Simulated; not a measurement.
Gaps of 8 crystals under uniaxial stress along c

Cells relaxed with PBEsol to the stress (compression positive), bands by r2SCAN with spin-orbit coupling, rigid bands (plane waves, PAW). The strain is along the load.

| Crystal | gap unloaded (eV) | tension (GPa) | strain (%) | gap (eV) | compression (GPa) | strain (%) | gap (eV) |
|---|---|---|---|---|---|---|---|
| hexagonal-diamond Si (P6_3/mmc) | 0.577 | -1.80 | 0.92 | 0.623 | 1.80 | -0.90 | 0.528 |
| wurtzite GaAs (P6_3mc) | 0.902 | -1.20 | 0.85 | 0.808 | 2.40 | -1.62 | 0.830 |
| wurtzite InP (P6_3mc) | 1.166 | -1.00 | 0.88 | 1.092 | 1.00 | -0.88 | 1.231 |
| wurtzite CdS (P6_3mc) | 1.688 | -0.80 | 1.19 | 1.641 | 3.20 | -5.83 | 1.730 |
| wurtzite GaN (P6_3mc) | 2.348 | -4.00 | 1.16 | 2.242 | 4.00 | -1.16 | 2.402 |
| wurtzite SiC (P6_3mc) | 2.650 | -5.00 | 0.95 | 2.581 | 5.00 | -0.93 | 2.720 |
| wurtzite ZnS (P6_3mc) | 2.848 | -1.00 | 0.79 | 2.795 | 1.00 | -0.79 | 2.898 |
| wurtzite AlN (P6_3mc) | 4.820 | -9.00 | 2.77 | 4.752 | 9.00 | -3.26 | 4.720 |

Q: Work out the change of the gap per unit strain on each side. Which crystal answers most strongly to tension, and does the size follow the gap?

A: 
| Crystal | tension (eV) | compression (eV) |
|---|---|---|
| Si (P6_3/mmc) | 5.0 | 5.4 |
| GaAs (P6_3mc) | -11 | 4.4 |
| InP (P6_3mc) | -8.4 | -7.4 |
| CdS (P6_3mc) | -3.9 | -0.7 |
| GaN (P6_3mc) | -9.1 | -4.7 |
| SiC (P6_3mc) | -7.3 | -7.5 |
| ZnS (P6_3mc) | -6.7 | -6.3 |
| AlN (P6_3mc) | -2.5 | 3.1 |

Strongest under tension, with those that 0.01 eV in the gaps can't tell from it: GaAs (P6_3mc), GaN (P6_3mc). The rank correlation of the size under tension with the unloaded gap is -0.38. In 2 of 8 crystals the two values differ in sign, so the gap has a turning point somewhere between the two loads; three points don't place it more closely.

Gaps are resolved to about 0.01 eV, and the values are means up to the load shown; the lowest valley can differ between crystals and loads. Every relaxation keeps its starting phase, so transitions and fracture can't show.

Si (P6_3/mmc) is not the form stable at room temperature and pressure; it is a metastable, high-pressure, high- or low-temperature or hypothetical form. GaAs (P6_3mc) is not the form stable at room temperature and pressure; it is a metastable, high-pressure, high- or low-temperature or hypothetical form. InP (P6_3mc) is not the form stable at room temperature and pressure; it is a metastable, high-pressure, high- or low-temperature or hypothetical form. SiC (P6_3mc) is the 2H polytype, which is metastable too. ZnS (P6_3mc) is not the form stable at room temperature and pressure; it is a metastable, high-pressure, high- or low-temperature or hypothetical form.
